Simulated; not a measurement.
# ZnSiP2, response to strain

Consider ZnSiP2 in the chalcopyrite structure (space group I-42d, No. 122).

```
CELL_PARAMETERS angstrom
     -2.65320     2.65320     5.18990
      2.65320    -2.65320     5.18990
      2.65320     2.65320    -5.18990
ATOMIC_POSITIONS crystal
  Zn 0.00000 0.00000 0.00000
  Zn 0.75000 0.25000 0.50000
  Si 0.50000 0.50000 0.00000
  Si 0.25000 0.75000 0.50000
  P  0.87500 0.86208 0.48708
  P  0.13792 0.62500 0.01292
  P  0.37500 0.38792 0.51292
  P  0.61208 0.12500 0.98708
```

Cartesian axes are those of the cell as printed.

Strains are applied to the cell and any free atomic positions relax.

Calculations: LDA, PAW, 420 eV (no spin-orbit coupling).

Notes on the quantities. energy relative to the base: free energy F; pressure: mean of the normal stresses, compression positive.

```json
[
 {"change": "base", "energy relative to the base": "0 meV/atom", "volume per atom": "18.27 Å³", "electron mass": "1.5 mₑ along c, 0.24 mₑ across (at Γ)", "band gap": "1.11 eV", "pressure": "0.00 GPa"},
 {"change": "uniaxial strain ε_zz = +0.75 %", "energy relative to the base": "+0.5 meV/atom", "volume per atom": "18.40 Å³", "electron mass": "1.4 mₑ along z, 0.24 mₑ across (at Γ)", "band gap": "1.19 eV", "pressure": "-0.73 GPa"},
 {"change": "uniaxial strain ε_zz = +1.50 %", "energy relative to the base": "+1.9 meV/atom", "volume per atom": "18.54 Å³", "electron mass": "0.67 mₑ along x, 0.25 mₑ across (off the special points)", "band gap": "1.23 eV", "pressure": "-1.43 GPa"},
 {"change": "uniaxial strain ε_zz = +2.25 %", "energy relative to the base": "+4.3 meV/atom", "volume per atom": "18.68 Å³", "electron mass": "0.68 mₑ along x, 0.25 mₑ across (off the special points)", "band gap": "1.25 eV", "pressure": "-2.10 GPa"},
 {"change": "uniaxial strain ε_zz = +3.00 %", "energy relative to the base": "+7.5 meV/atom", "volume per atom": "18.82 Å³", "electron mass": "0.69 mₑ along x, 0.25 mₑ across (off the special points)", "band gap": "1.23 eV", "pressure": "-2.75 GPa"}
]
```

Effective masses come from finite differences of ±0.01 Å⁻¹. No phonon test of stability was made.
